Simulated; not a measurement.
The starting structures come from a database of crystals and need not be the phases stable at ambient conditions.

The first run of each system starts from parallel moments on all its atoms from V to Ni; any other order comes from its own run or couplings.

```xyz
10
Lattice="-5.1491 5.1491 3.2566 5.1491 -5.1491 3.2566 5.1491 5.1491 -3.2566" Properties=species:S:1:pos:R:3 pbc="T T T"
Mn     0.0000     5.1491     1.6283
Cd    -1.0369     2.0777     4.8953
Cd     2.0777     1.0369     1.6179
Cd     6.1861     3.0715     1.6387
Cd     3.0715     4.1122    -1.6387
Te    -2.0041     4.1504     3.2052
Te     4.1504     2.0041     3.3080
Te     7.1533     0.9987    -0.0514
Te     0.9987     3.1450     0.0514
Te     0.0000     0.0000     3.2566
```

Space group of this cell: I-4. The cell is taken as given; by PBEsol its mean pressure is -1.5 GPa.

Signs of the converged moments (0: under 0.4 μB), in the order of the atoms: + 0 0 0 0 0 0 0 0 0.

The collinear ferromagnetic order is imposed and was not compared with others. The moments are laid along axes of the conventional cell, in Cartesian components: c = (0.00, 0.00, -1.00); a = (1.00, 0.00, 0.00); a+b = (0.71, -0.71, 0.00). Mesh 6×6×6, Fermi-Dirac width 0.05 eV; energies are free energies at that width, and shape anisotropy is left out.

Question: How large is the magnetocrystalline anisotropy by PBEsol with self-consistent spin-orbit coupling?

Answer: Small: the directions lie within 0.05 meV a cell, under 0.1 meV a magnetic atom, which this mesh doesn't resolve reliably.
